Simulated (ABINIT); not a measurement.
# Several settings converged on InP (R3m, 2 atoms in the cell)

```
InP
1.0
    0.00000     2.92619     2.92619
    2.92619     0.00000     2.92619
    2.92619     2.92619     0.00000
In P
1 1
Cartesian
  0.02887   0.02887   0.02887
  1.46310   1.46310   1.46310
```

Base method: LDA (PW92), norm-conserving pseudopotentials (PseudoDojo nc-sr-04 LDA standard) (plane waves; ABINIT).

Base settings: pseudos = [In.upf, P.upf]; ecut = 35 Ha; ixc = 7; occopt = 3; tsmear = 0.00073499 Ha; ngkpt = 3 3 3; nshiftk = 1; shiftk = 0 0 0; potentials = PseudoDojo nc-sr-04 LDA standard; nband = 14.

The count of work is k-points × plane waves × bands × iterations; it is no time. Core times come from one kind of shared machine, to one figure; runs under 30 s give none.

**The cutoff for other potential files**

Level: DFT, LDA (PW92), plane waves, PAW (JTH v2.0 LDA PAW, sp files where given).

In this ladder: pseudos = [In.LDA_PW-JTH_sp.xml, P.LDA_PW-JTH.xml]; nband = 9; potentials = JTH v2.0 LDA PAW, sp files where given; pawxcdev = 0. Moved along: pawecutdg.

The second cell is the first with its lattice scaled by 0.98.

The mesh stays at the base's, so the ladder's end is converged at best in this setting alone.

Only quantities that move along the ladder and can be compared are tabulated; the gap is left out on so coarse a mesh.

| ecut | free energy less the last step's (meV/atom) | energy of the compressed cell less the first (meV/atom) | count of work / last |
|---|---|---|---|
| 9.5 Ha | 16.52 | 48.81 | 0.092 |
| 12 Ha | 10.33 | 49.02 | 0.14 |
| 15 Ha | 4.44 | 48.56 | 0.20 |
| 18 Ha | 1.75 | 48.32 | 0.24 |
| 21 Ha | 1.09 | 48.24 | 0.31 |
| 25 Ha | 0.64 | 48.23 | 0.42 |
| 32 Ha | 0.14 | 48.23 | 0.66 |
| 42 Ha | 0.00 | 48.23 | 1.0 |

Coarsest ecut that holds the energy of the compressed cell less the first within 0.2 meV/atom of the last step, with all finer ones: 18 Ha, at 0.24 of the last step's count of work; the step before is off by 0.33 meV/atom.

Coarsest ecut that holds the free energy within 2 meV/atom of the last step, with all finer ones: 18 Ha, at 0.24 of the last step's count of work; the step before is off by 4.4 meV/atom.

The energy difference between the two cells stays within 1 meV/atom of the last step's from 9.5 Ha on, the total only from 25 Ha on: much of the error is common to both cells and cancels.

**The cutoff for other potential files**

Level: DFT, LDA (PW92), plane waves, PAW (JTH v2.0 LDA PAW).

In this ladder: pseudos = [In.LDA_PW-JTH.xml, P.LDA_PW-JTH.xml]; potentials = JTH v2.0 LDA PAW; pawxcdev = 0. Moved along: pawecutdg.

The second cell is the first with its lattice scaled by 0.98.

The mesh stays at the base's, so the ladder's end is converged at best in this setting alone.

Only quantities that move along the ladder and can be compared are tabulated; the gap is left out on so coarse a mesh.

| ecut | free energy less the last step's (meV/atom) | energy of the compressed cell less the first (meV/atom) | pressure (GPa) | largest difference of a force vector from the last step's (eV/Å) | count of work / last |
|---|---|---|---|---|---|
| 9.5 Ha | 2200.16 | -102.91 | -79.16 | 0.017 | 0.091 |
| 12 Ha | 201.49 | 35.58 | -8.69 | 0.005 | 0.14 |
| 15 Ha | 83.52 | 21.55 | -0.17 | 0.001 | 0.20 |
| 18 Ha | 55.32 | 21.59 | -0.95 | 0.000 | 0.26 |
| 21 Ha | 32.97 | 21.19 | -0.22 | 0.002 | 0.33 |
| 25 Ha | 29.67 | 21.28 | -0.20 | 0.002 | 0.42 |
| 32 Ha | 6.42 | 21.41 | -0.23 | 0.001 | 0.66 |
| 42 Ha | 0.00 | 21.47 | -0.23 | 0.000 | 1.0 |

Coarsest ecut that holds the energy of the compressed cell less the first within 1 meV/atom of the last step, with all finer ones: 15 Ha, at 0.20 of the last step's count of work; the step before is off by 14 meV/atom.

Coarsest ecut that holds the forces within 0.01 eV/Å of the last step, with all finer ones: 12 Ha, at 0.14 of the last step's count of work; the step before is off by 0.017 eV/Å.

Coarsest ecut that holds the pressure within 0.5 GPa of the last step, with all finer ones: 21 Ha, at 0.33 of the last step's count of work; the step before is off by 0.72 GPa.

At the lowest cutoff the pressure lies 78.9 GPa under the last step's, the usual sign of Pulay stress in an incomplete plane-wave basis.

**The relaxed cell against the cutoff**

On InP (F-43m, 2 atoms in the cell): atoms on their sites.

In this ladder: ionmov = 2; ntime = 40; tolmxf = 0.0001 Ha/bohr; optcell = 2; dilatmx = 1.08; ecutsm = 0.5 Ha.

The mesh stays at the base's, so the ladder's end is converged at best in this setting alone.

Only quantities that move along the ladder and can be compared are tabulated; the gap is left out on so coarse a mesh.

| ecut | relaxed volume (Å³/atom) | relaxation steps | core time / last (rough) |
|---|---|---|---|
| 18 Ha | 24.791 | 10 | 0.8 |
| 21 Ha | 24.575 | 6 | 0.5 |
| 24 Ha | 25.032 | 2 | – |
| 30 Ha | 24.924 | 4 | 0.6 |
| 35 Ha | 24.973 | 3 | – |
| 42 Ha | 24.972 | 3 | 0.7 |
| 52 Ha | 24.972 | 3 | 0.9 |
| 70 Ha | 24.972 | 3 | 1 |

Coarsest ecut that holds the relaxed volume within 0.025 Å³/atom of the last step, with all finer ones: 35 Ha; the step before is off by 0.048 Å³/atom.

At the lowest cutoff the cell relaxes to a volume 0.7 % smaller than at the highest.

On the base run: the starting cell has typed, rounded lattice constants, without a prior relaxation at this level. Its lattice was rescaled by up to half a per cent. One atom was moved a little off its site on purpose.
